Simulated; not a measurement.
We look at the energy of the planar defects of cell A: its excess over the perfect crystal divided by two times its cross-section, so a mean of the two. Reaction: 44 TiN (rock salt) → cell A.

Cell A: a periodic cell of TiN (rock salt, Fm-3m) with two planar defects parallel to (311), composition Ti44N44, 29.9 Å² in cross-section and 30.3 Å long, its in-plane vectors held at the host's; metallic (partly filled levels) with PBE; spin state with PBE: run without spin, k-point mesh 7×2×1.
```xyz
88
Lattice="3.0031 0.0000 0.0000 0.0000 9.9602 0.0000 0.0000 0.0000 30.2598" Properties=species:S:1:pos:R:3 pbc="T T T"
Ti     0.0000     0.9506     0.7538
Ti     0.0000     6.1933     3.2369
Ti     0.0000     4.4326     7.0803
Ti     0.0000     2.6240    10.8563
Ti     0.0000     9.8806     9.6494
Ti     0.0000     8.0622    13.3327
N      1.5016     2.2084     1.2385
N      1.5016     7.6067     3.8550
N      1.5016     5.8028     7.7025
N      1.5016     3.9918    11.5622
N      1.5016     9.3044    14.0104
Ti     1.5016     5.9307     0.7538
Ti     1.5016     4.0023     4.4879
Ti     1.5016     2.1878     8.3533
Ti     1.5016     9.4127     7.0803
Ti     1.5016     7.6041    10.8563
N      0.0000     2.6266     3.8550
N      0.0000     0.8227     7.7025
N      0.0000     9.8484     2.5453
N      0.0000     8.0650     6.4205
N      0.0000     6.2500    10.2757
N      0.0000     4.3243    14.0104
Ti     1.5016     1.2132     3.2369
Ti     1.5016     8.4387     2.0250
Ti     1.5016     6.7095     5.7790
Ti     1.5016     4.9005     9.6494
Ti     1.5016     3.0821    13.3327
Ti     1.5016    10.3660    12.2765
N      0.0000     7.1884     1.2385
N      0.0000     5.3437     5.1598
N      0.0000     3.5469     8.9747
N      0.0000     1.7342    12.8114
N      0.0000     8.9719    11.5622
Ti     0.0000     3.4586     2.0250
Ti     0.0000     1.7294     5.7790
Ti     0.0000     8.9824     4.4879
Ti     0.0000     7.1679     8.3533
Ti     0.0000     5.3859    12.2765
N      1.5016     4.8684     2.5453
N      1.5016     3.0849     6.4205
N      1.5016     1.2699    10.2757
N      1.5016     0.3636     5.1598
N      1.5016     8.5269     8.9747
N      1.5016     6.7143    12.8114
Ti     0.0000     4.0295    15.8837
Ti     0.0000     8.7470    18.3668
Ti     0.0000     0.5475    22.2102
Ti     0.0000     2.3560    25.9862
Ti     0.0000     5.0596    24.7793
Ti     0.0000     6.8781    28.4626
N      1.5016     2.7717    16.3684
N      1.5016     7.3335    18.9848
N      1.5016     9.1374    22.8324
N      1.5016     0.9883    26.6921
N      1.5016     5.6359    29.1403
Ti     1.5016     9.0096    15.8837
Ti     1.5016     0.9778    19.6178
Ti     1.5016     2.7923    23.4832
Ti     1.5016     5.5276    22.2102
Ti     1.5016     7.3361    25.9862
N      0.0000     2.3534    18.9848
N      3.0031     4.1574    22.8324
N      3.0031     5.0918    17.6752
N      3.0031     6.8752    21.5504
N      0.0000     8.6902    25.4056
N      0.0000     0.6558    29.1403
Ti     1.5016     3.7669    18.3668
Ti     1.5016     6.5016    17.1549
Ti     1.5016     8.2308    20.9089
Ti     1.5016     0.0796    24.7793
Ti     1.5016     1.8980    28.4626
Ti     1.5016     4.5742    27.4064
N      0.0000     7.7518    16.3684
N      3.0031     9.5966    20.2897
N      0.0000     1.4332    24.1046
N      3.0031     3.2459    27.9413
N      0.0000     5.9684    26.6921
Ti     0.0000     1.5215    17.1549
Ti     3.0031     3.2507    20.9089
Ti     0.0000     5.9578    19.6178
Ti     3.0031     7.7724    23.4832
Ti     0.0000    -0.4058    27.4064
N      1.5016     0.1117    17.6752
N      1.5016     1.8951    21.5504
N      1.5016     3.7102    25.4056
N      1.5016     4.6165    20.2897
N      1.5016     6.4133    24.1046
N      1.5016     8.2260    27.9413
```

Reference: TiN (rock salt, Fm-3m), 4 atoms in the cell, the relaxed perfect crystal repeated, atoms not moved again; metallic (partly filled levels) with PBE; spin state with PBE: run without spin, k-point mesh 7×2×17 on the run's own vectors.

Computed with an electronic-structure code (plane waves, PAW), the program's default PAW set, cutoff 420 eV, 500 eV for r2SCAN. The structures are at rest with PBE, within the held lattices; other levels are single points on them. Neutral cells; Fermi-Dirac smearing of at most 0.05 eV in the solids, energies taken to zero width. The lattices are those relaxed with PBE, so at other levels the solids can be strained, which adds to the spread. Larger cells are relaxed from a start prepared with the learned potential CHGNet, on a coarser mesh till forces fall under 0.03 eV/Å, which some starts already meet. A dispersion term (D3(BJ), or D4 for r2SCAN) was computed beside these levels and is taken off wherever the name lacks it. The PAW files were made for PBE and serve at the other functionals too. Space groups of crystals are read within 0.01 Å. Nuclei at rest; no vibrational terms. The structures are the rest points that the relaxations reached, not proven lowest. No correction for cell size. The meshes may leave some tens of mJ/m² unsettled. Cell A has symmetry Cmc2₁ within 0.02 Å and got no random move, so less symmetric positions, which may lie lower, weren't tried. Values are rounded to 10 mJ/m².

Problem. Predict the value from PBE.

Solution. 2340 mJ/m², for 44 TiN (rock salt) → cell A.

Problem. How does the value move with the functional?

Solution. 
```
Method  value (mJ/m²)  less PBE
------  -------------  --------
r2SCAN           2610       270
```

The levels shown span 270 mJ/m², from PBE (2340) to r2SCAN (2610).

The program is a first-principles code.
